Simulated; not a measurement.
# Worked sum: surface energy of the Hf2ZnN(0001) slab, the mean of its two faces

Subject: the surface energy of the Hf2ZnN(0001) slab, the mean of its two faces. Reaction: 2 Hf2ZnN (P6₃/mmc) → cell A.

A: a slab of Hf2ZnN (P6₃/mmc) cut along (0001), 8 atoms, hexagonal cell of 3.24 Å (9.1 Å²), symmetry P3m1 within 0.02 Å, 11.7 Å thick under 16 Å of vacuum, in-plane vectors held at the crystal's; planes from bottom to top: (Zn | Hf | N | Hf) × 2, its two faces unlike (dipole correction applied); all atoms within 0.5 Å of the crystal's sites, in a cell too small to show a reconstruction; the host is a structure built by hand that this text hasn't matched to a measured one; spin state with PBE: run without spin.

Method: PAW, neutral cells at 0 K with nuclei at rest, on structures from PBE. The program runs with its default PAW set. Other levels take these structures. The lattices are those relaxed with PBE, so at other levels the solids can be strained, which adds to the spread. A dispersion term (D3(BJ), or D4 for r2SCAN) was computed beside these levels and is taken off wherever the name lacks it. Spin-orbit coupling is left out.

Total energies of the cells in eV, at zero smearing width. They compare only within one column; the weights balance every element.

| cell | atoms | weight | PBE | LDA |
|---|---|---|---|---|
| A: Hf2ZnN(0001) slab | 8 | +1 | -70297.06288 | -69153.72558 |
| Hf2ZnN (P6₃/mmc) | 8 | −1 | -70298.93933 | -69155.95691 |

PBE: (-70297.06288) − (-70298.93933) = 1.8764 eV; dividing by 2 × 9.071 Å² and converting at 16.022 J/m² per eV/Å² gives 1.66 J/m².

LDA: (-69153.72558) − (-69155.95691) = 2.2313 eV; dividing by 2 × 9.071 Å² and converting at 16.022 J/m² per eV/Å² gives 1.97 J/m².
